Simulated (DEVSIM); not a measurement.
System: TiN/TiO2/p-In0.53Ga0.47As capacitor, at 400 K.

| layer (left to right) | material | thickness (nm) | Na (cm⁻³) |
|---|---|---|---|
| 1 | TiO2 | 4.10 | - |
| 2 | In0.53Ga0.47As | 6600 | 7.4e15 |

Metal gate on the left, work function 4.7 eV. Fixed charge at the semiconductor interface 1.9e12 cm⁻² (in units of +e); no interface traps.

Constants are typed, rounded textbook-type inputs, not results; the design itself was drawn at random and stands for no fabricated device. Values at 300 K; Nc and Nv go as T^1.5, mobilities as T to minus their exponent, the gap by Varshni's rule with the affinity fixed.

```tsv
parameter	TiO2	In0.53Ga0.47As
gap (eV)	3.2	0.74
affinity (eV)	3.9	4.51
permittivity	60	13.9
Nc (cm⁻³)	-	2.1e17
Nv (cm⁻³)	-	7.7e18
Varshni α (eV/K)	-	0.00035
Varshni β (K)	-	190
```

DEVSIM, 1D Poisson equation in equilibrium, Boltzmann statistics, complete ionisation; no quantum confinement or tunnelling. Metal contacts follow the ideal Schottky-Mott rule: no Fermi-level pinning, no interface dipoles.

### Question
Tabulate band edges, carrier densities and field at -0.15 V on the gate.

### Answer
Energies count from the Fermi level of the right contact; mesh points crowd at the junctions.

| x (μm) | Ec (eV) | Ev (eV) | n (cm⁻³) | p (cm⁻³) | field (V/cm) |
|---|---|---|---|---|---|
| 0.000 | 0.950 | -2.250 | < 1e2 | < 1e2 | -54000 |
| 0.001136 | 0.944 | -2.256 | < 1e2 | < 1e2 | -54000 |
| 0.002631 | 0.936 | -2.264 | < 1e2 | < 1e2 | -54000 |
| 0.003820 | 0.929 | -2.271 | < 1e2 | < 1e2 | -54000 |
| 0.005647 | 0.320 | -0.390 | 3.0e13 | 1.5e14 | 14000 |
| 0.009046 | 0.324 | -0.385 | 2.6e13 | 1.7e14 | 14000 |
| 0.01671 | 0.335 | -0.375 | 2.0e13 | 2.3e14 | 13000 |
| 0.04368 | 0.366 | -0.343 | 7.9e12 | 5.6e14 | 10000 |
| 0.09176 | 0.407 | -0.303 | 2.4e12 | 1.8e15 | 6500 |
| 0.2033 | 0.446 | -0.263 | 7.8e11 | 5.7e15 | 1400 |
| 0.4548 | 0.455 | -0.254 | 6.0e11 | 7.4e15 | 24 |
| 1.339 | 0.455 | -0.254 | 6.0e11 | 7.4e15 | ≈ 0 |
| 3.017 | 0.455 | -0.254 | 6.0e11 | 7.4e15 | ≈ 0 |
| 4.985 | 0.455 | -0.254 | 6.0e11 | 7.4e15 | ≈ 0 |
| 6.039 | 0.455 | -0.254 | 6.0e11 | 7.4e15 | ≈ 0 |
| 6.354 | 0.455 | -0.254 | 6.0e11 | 7.4e15 | ≈ 0 |
| 6.494 | 0.455 | -0.254 | 6.0e11 | 7.4e15 | ≈ 0 |
| 6.556 | 0.455 | -0.254 | 6.0e11 | 7.4e15 | ≈ 0 |
| 6.589 | 0.455 | -0.254 | 6.0e11 | 7.4e15 | ≈ 0 |
| 6.598 | 0.455 | -0.254 | 6.0e11 | 7.4e15 | ≈ 0 |
| 6.602 | 0.455 | -0.254 | 6.0e11 | 7.4e15 | ≈ 0 |
| 6.604 | 0.455 | -0.254 | 6.0e11 | 7.4e15 | ≈ 0 |
